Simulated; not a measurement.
Input:

```yaml
crystal:
  lattice:
    - [0.00454, 2.18354, 2.17479]
    - [2.18354, 0.00454, 2.17479]
    - [2.18808, 2.18808, 0.00000]
  atoms:
    - { symbol: Si, position: [0.24979, 0.24979, 0.25021] }
    - { symbol: C, position: [0.00021, 0.00021, 0.99979] }
```

Computed with PBEsol with spin-orbit coupling, rigid bands (plane waves, PAW). Condition of this run: uniaxial stress along [110] of -2 GPa (compression positive) (the target of the relaxation). Cell: cell and atoms relaxed with PBEsol, then loaded as said.

### Question
What conductivity effective mass do dilute electrons have at 300 K?

### Answer
0.26 (x), 0.26 (y), 0.42 (z) mₑ.

### Question
Predict the hole conductivity mass (n e² τ/σ) at 300 K, by direction if it differs.

### Answer
0.69 mₑ along each of x, y and z. It is not isotropic, though: the conductivity tensor has a large negative xy term, so holes are heavier along the stress axis [110] and lighter along [1-10].

### Question
And the band gap?

### Answer
1.20 eV at this level; semilocal functionals usually fall short of the measured gap.

Rigid bands, one relaxation time for all states, no polarons.
